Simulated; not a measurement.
Input:

Host crystal: monoclinic HfO2, with a band gap (PBE, scalar-relativistic without spin-orbit coupling).

End structure of H on the 1x1 (100) surface of monoclinic HfO2 (cut with top plane 2 O), one in a 1x1 cell, started at the site 'hollow O-O-O':

```yaml
crystal:
  lattice:
    - [5.21201, 0.00000, 0.00000]
    - [0.00000, 5.35246, 0.00000]
    - [0.00000, 0.00000, 28.50000]
  atoms:
    - { symbol: O, position: [0.18629, 0.86339, 0.33630] }
    - { symbol: O, position: [0.31371, 0.36339, 0.33630] }
    - { symbol: Hf, position: [0.07292, 0.16028, 0.37287] }
    - { symbol: Hf, position: [0.42708, 0.66028, 0.37287] }
    - { symbol: O, position: [0.73895, 0.90072, 0.39944] }
    - { symbol: O, position: [0.76105, 0.40072, 0.39944] }
    - { symbol: O, position: [0.24321, 0.43921, 0.42373] }
    - { symbol: O, position: [0.25679, 0.93921, 0.42373] }
    - { symbol: Hf, position: [0.55357, 0.17504, 0.45058] }
    - { symbol: Hf, position: [0.94643, 0.67504, 0.45058] }
    - { symbol: O, position: [0.66702, 0.50181, 0.48738] }
    - { symbol: O, position: [0.83298, 0.00181, 0.48738] }
    - { symbol: O, position: [0.17159, 0.67614, 0.51173] }
    - { symbol: O, position: [0.33746, 0.17018, 0.51389] }
    - { symbol: Hf, position: [0.05316, 0.99130, 0.54924] }
    - { symbol: Hf, position: [0.44906, 0.49554, 0.54947] }
    - { symbol: O, position: [0.74703, 0.73736, 0.57881] }
    - { symbol: O, position: [0.76244, 0.25132, 0.57397] }
    - { symbol: O, position: [0.25555, 0.25515, 0.60364] }
    - { symbol: O, position: [0.25827, 0.75873, 0.60225] }
    - { symbol: Hf, position: [0.57833, 0.01754, 0.62462] }
    - { symbol: Hf, position: [0.95496, 0.48977, 0.62444] }
    - { symbol: O, position: [0.74452, 0.26852, 0.66549] }
    - { symbol: O, position: [0.78615, 0.77153, 0.66945] }
    - { symbol: H, position: [0.84985, 0.84774, 0.69793] }
```

Slab: 25 atoms, 9.3 Å thick at the start under the adsorbate (thin: gaps and levels are the slab's own); k 4x4x1, smearing 0.01 eV, dipole-corrected; single point; no symmetry held, on the structure that PBE left; spin-polarised, no spin-orbit, no U, no dispersion correction. The starting moment vanished; with an odd number of electrons and no moment, the slab is metallic, with a partly filled band. The program's check for a lower electronic state was not made. At the end it is bonded to O. In PBE it is, or lies within 0.03 eV of, the lowest of the starts that converged; the order may differ at this level.

A negative adsorption energy means that the adsorbate is more stable on the surface than in its reference.

### Question
What is the computed highest filled level on the k-mesh, below the top vacuum level (r2SCAN, at the PBE geometry and the start's symmetry)?

### Answer
2.39 eV

### Question
What is the computed change of the step from the bottom to the top vacuum level, against the clean slab (r2SCAN, at the PBE geometry and the start's symmetry)?

### Answer
-1.46 eV

### Question
Predict the adsorption energy against ½ H2(g) at the same level from r2SCAN, at the PBE geometry and the start's symmetry.

### Answer
1.17 eV
